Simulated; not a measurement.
## BeO: response to strain

The reference is BeO in the wurtzite structure (space group P6_3mc, No. 186; a = 2.7118 Å, c = 4.4046 Å). Axes: x lies along a and z along c of the hexagonal cell.

Strains are applied to the cell and any free atomic positions relax; under biaxial strain the out-of-plane vector relaxes too.

Method: PBE, spin-orbit coupling left out.

Candidates:
(a) uniaxial strain ε_xx = +2.69 %
(b) uniaxial strain ε_yy = −5.69 %
(c) strain tensor (xx, yy, zz, yz, xz, xy) = (−1.06, −2.14, −1.83, +0.61, +0.39, +1.02) %
(d) biaxial strain −0.37 %, plane normal [001], relaxed out of plane
(e) strain tensor (xx, yy, zz, yz, xz, xy) = (+0.55, −1.83, +1.37, −0.29, +0.07, +1.62) %

For the base:

The band gap is 7.45 eV.

Problem. Order them by band gap, lowest first.

Solution. (a) uniaxial strain ε_xx = +2.69 % (7.14 eV), (e) strain tensor (xx, yy, zz, yz, xz, xy) = (+0.55, −1.83, +1.37, −0.29, +0.07, +1.62) % (7.26 eV), (d) biaxial strain −0.37 %, plane normal [001], relaxed out of plane (7.53 eV), (b) uniaxial strain ε_yy = −5.69 % (7.74 eV), (c) strain tensor (xx, yy, zz, yz, xz, xy) = (−1.06, −2.14, −1.83, +0.61, +0.39, +1.02) % (7.93 eV)

No phonon test of stability was made.
